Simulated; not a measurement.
**Response to strain in CaSe**

Consider CaSe in the rock salt structure (space group Fm-3m, No. 225; a = 5.958 Å). Axes: x, y, z lie along the cube axes.

Strains are applied to the cell and any free atomic positions relax; under biaxial strain the out-of-plane vector relaxes too.

Computed with an electronic-structure code, PBE, PAW, cutoff 420 eV, scalar-relativistic without spin-orbit coupling.

Notes on the quantities. energy relative to the base: free energy F.

```json
[
 {"biaxial strain, plane normal [111], relaxed out of plane (%)": "-2.5", "energy relative to the base (meV/atom)": "10.0"},
 {"biaxial strain, plane normal [111], relaxed out of plane (%)": "-2.08", "energy relative to the base (meV/atom)": "6.9"},
 {"biaxial strain, plane normal [111], relaxed out of plane (%)": "-1.67", "energy relative to the base (meV/atom)": "?"},
 {"biaxial strain, plane normal [111], relaxed out of plane (%)": "-1.25", "energy relative to the base (meV/atom)": "2.4"},
 {"biaxial strain, plane normal [111], relaxed out of plane (%)": "-0.83", "energy relative to the base (meV/atom)": "1.1"},
 {"biaxial strain, plane normal [111], relaxed out of plane (%)": "-0.42", "energy relative to the base (meV/atom)": "0.3"},
 {"biaxial strain, plane normal [111], relaxed out of plane (%)": "0", "energy relative to the base (meV/atom)": "0.0"}
]
```

Fit ΔE = Aε² + Bε³ (ε in %) to the rows shown and predict the withheld row.

Least squares on the printed values gives A = 1.53 and B = -0.029 meV/atom (largest residual 0.0 meV/atom); this predicts 4.4 meV/atom, and the run gives 4.4 meV/atom, in agreement.

Stability against distortions was not tested.
